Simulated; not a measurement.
Subject: the strain energy of Ge, cell A over cell B. The value is E(A) − E(B), in meV per atom.

A: Ge (diamond, Fd-3m), 2 atoms in the cell, k-point mesh 12×12×12 on the run's own vectors.
```
CELL_PARAMETERS angstrom
      2.03717     2.03717    -2.88040
     -2.03717     2.03717     2.88040
      2.03717    -2.03717     2.88040
ATOMIC_POSITIONS crystal
  Ge 0.00000 0.00000 0.00000
  Ge 0.50000 0.75000 0.25000
```

B: Ge (diamond, Fd-3m), 2 atoms in the cell, strained: lattice held at the given values, k-point mesh 9×9×9 on the run's own vectors.
```
CELL_PARAMETERS angstrom
      4.01272     0.00000     0.00000
      2.00636     3.47512     0.00000
      2.00636     1.15837     3.27638
ATOMIC_POSITIONS crystal
  Ge 0.50000 0.50000 0.50000
  Ge 0.75000 0.75000 0.75000
```

Plane-wave PAW calculations with the program, its PAW set soft_1, cutoff 420 eV, 500 eV for r2SCAN. The structures are at rest with PBE, within the held lattices; other levels are single points on them. HSE06 runs on coarser k-point meshes, mended by the PBE difference between the two meshes. Neutral cells; Fermi-Dirac smearing of at most 0.05 eV in the solids, energies taken to zero width. The lattices are those relaxed with PBE or held as stated, so at other levels the solids can be strained, which adds to the spread. A dispersion term (D3(BJ), or D4 for r2SCAN) was computed beside these levels and is taken off wherever the name lacks it. Space groups of crystals are read within 0.01 Å. Static lattices, no vibrational contributions.

Levels: PBE, PBE+D3(BJ), LDA, PBEsol, r2SCAN, HSE06.

Task: Which lies lower at each level?

Result: Ge (diamond, Fd-3m) (A): PBE (-12); too close to call: PBE+D3(BJ) (1); Ge (diamond, Fd-3m) (B): LDA (19), PBEsol (7), r2SCAN (8), HSE06 (11) (values in meV/atom; within 4 meV/atom of zero counts as too close to call). The levels shown span 31 meV/atom, from PBE (-12) to LDA (19). They disagree on the sign.
